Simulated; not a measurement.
**Effect of x(Te) = 0.25, 10 atoms, Cm on Mg3Sb2**

Base system: Mg₃Sb₂ (space group P-3m1, No. 164; a = 4.5959 Å, c = 7.2716 Å).

The other end (x = 1) is Mg3Te2 (space group P-3m1, No. 164; a hypothetical phase, not in the database extracts checked): 38.08 Å³/atom, gap 0.58 eV; this end may not be an ambient phase.

Modification: a fraction x = 0.25 of the Sb sites is given to Te, ordered in a cell of 10 atoms (starting symmetry Cm) and fully relaxed.

Method: PBE, PAW, 420 eV (without spin-orbit coupling). Settings: 11×11×7 k-points, 0.05 eV Fermi–Dirac smearing, for the changed cell.

- Density: 3.89 g/cm³ (base 3.95 g/cm³)
- Shortest interatomic distance: 5.365 bohr (base 5.380 bohr)
- Band gap: zero (base 0.15 eV)
- Mixing energy: -0.02 eV/atom (to 0.01 eV only: unlike meshes or grids) (against an end that may be hypothetical)
- Deviation of the volume from the linear (Vegard-type) interpolation: -7.4 %

Final structure:

```
CELL_PARAMETERS angstrom
      8.29315    -2.34014     0.00000
      8.29315     2.34014     0.00000
     -3.87542     0.00000     7.02832
ATOMIC_POSITIONS crystal
  Sb 0.88197 0.88197 0.21718
  Sb 0.39427 0.39427 0.72321
  Te 0.11888 0.11888 0.78170
  Sb 0.61140 0.61140 0.28488
  Mg 0.99487 0.99487 0.01098
  Mg 0.48699 0.48699 0.47107
  Mg 0.68103 0.68103 0.02381
  Mg 0.18908 0.18908 0.51117
  Mg 0.32406 0.32406 0.98437
  Mg 0.81744 0.81744 0.49163
```

Each cell is one ordered arrangement of few atoms, which overstates ordering effects compared with a random alloy. Spin-orbit coupling, missing from the scalar runs, can matter with Sb and Te. No phonon test of stability was made. The final runs are not spin-polarised. An odd electron count without spin: Mg6Sb3Te. Mg3Te2 changed shape or symmetry markedly on relaxing and may have left the parent's structure type. The zero or small gap of Mg3Sb2 can change with the level of theory.
